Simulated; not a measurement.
Take CdS in the zinc blende structure (space group F-43m, No. 216; a = 5.9266 Å) as the base. Axes: x, y, z lie along the cube axes.

(Cell as relaxed with PBE.)

Levels (PAW): PBE (420 eV, without spin-orbit coupling); r2SCAN (500 eV, without spin-orbit coupling).

Each level relaxes its own structure.

```json
[
 {"base": "volume per atom", "PBE": "26.02 Å³", "r2SCAN": "25.38 Å³"},
 {"base": "lattice parameter a", "PBE": "5.927 Å", "r2SCAN": "5.878 Å"},
 {"base": "band gap", "PBE": "1.04 eV", "r2SCAN": "1.54 eV"}
]
```

Perturbation: a free-standing slab of 4 layers (8 atoms, 2 a layer) is cut normal to [110], with 15 Å of vacuum and the in-plane cell held at bulk.

| quantity | PBE | r2SCAN |
|---|---|---|
| excess energy per area of both faces (slab less bulk energy over the cell's area: twice a surface energy) | 0.69 J/m² | 0.91 J/m² |
| band gap | 1.67 eV | 2.09 eV |
| shift of the gap caused by the change | +0.62 eV | +0.55 eV |

PBE's excess energy per area of both faces lies 0.22 J/m² below r2SCAN's; PBE's band gap lies 0.427 eV below r2SCAN's; PBE's shift of the gap caused by the change lies 0.07 eV above r2SCAN's. Neither level is exact; r2SCAN is the comparison here, not a measurement.

Slab and bulk use different k-meshes, which limits the precision of the excess energy. No phonon test of stability was made.
